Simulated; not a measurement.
Smallest direct gap on the k points sampled of cubic perovskite CsPbI₃ (cubic high-temperature phase) at several levels of theory

No measured value is used here.

| level (code) | value (eV) |
|---|---|
| LDA | 1.24 |
| BLYP | 1.42 |
| PBE | 1.33 |
| PBEsol+SOC | 0.01 |
| RPBE | 1.40 |
| r²SCAN | 1.63 |
| r²SCAN0 | 2.63 |
| Hartree–Fock | 6.34 |
| G0W0@PBEsol | 2.20 |

Computed values are for a static lattice. Spin–orbit coupling is included only where a level's name says +SOC; with heavier elements it mostly lowers gaps and can invert bands.  G0W0@PBEsol: filled d or f shells below the valence bands can shift G0W0 gaps through exchange with them, which wasn't tested here. Values are at the measured cell. Cutoffs and k meshes differ between the levels. The program's density-functional and Hartree–Fock values are scalar-relativistic unless marked +SOC, with PAW data made under PBE.

The program is an electronic-structure code.
